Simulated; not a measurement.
Effective masses and thermopower of Mg2Si under load (space group I4/mmm)

Here is the system:

```xyz
3
Lattice="0.0000 3.1918 3.1608 3.1918 0.0000 3.1608 3.1918 3.1918 0.0000" Properties=species:S:1:pos:R:3 pbc="T T T"
Mg     1.5959     1.5959     1.5804
Mg     4.7876     4.7876     4.7412
Si     0.0000     0.0000     0.0000
```

Calculation: r2SCAN with spin-orbit coupling, rigid bands (plane waves, PAW). Condition of this run: biaxial stress xx = yy = -1 GPa (compression positive) (the target of the relaxation). How the cell was made: cell and atoms relaxed with r2SCAN, then loaded as said.

```json
{
  "band_gap": "0.40 eV",
  "electron conductivity mass (300 K, dilute)": "0.26 (x), 0.26 (y), 0.41 (z) mₑ",
  "hole conductivity mass (300 K, dilute)": "0.42 (x), 0.42 (y), 0.40 (z) mₑ",
  "effective density of states N_c (300 K)": "5.7e18 cm⁻³",
  "effective density of states N_v (300 K)": "2.4e19 cm⁻³",
  "density_of_states_mass_electrons": "0.37 mₑ",
  "density_of_states_mass_holes": "0.96 mₑ",
  "Seebeck coefficient, n-type 1e19 cm⁻³, 300 K": "-232 μV/K",
  "Seebeck coefficient, p-type 1e19 cm⁻³, 300 K": "355 μV/K",
  "best p-type power factor at 300 K for τ = 10 fs (best axis; densities from 1e16 to 1e21 cm⁻³ tried, whether or not they can be reached)": "21 μW/(cm·K²) at 1e20 cm⁻³"
}
```

Rigid bands; masses and Seebeck coefficients take one relaxation time τ for all states and one kind of carrier; polarons and phonon drag are left out.
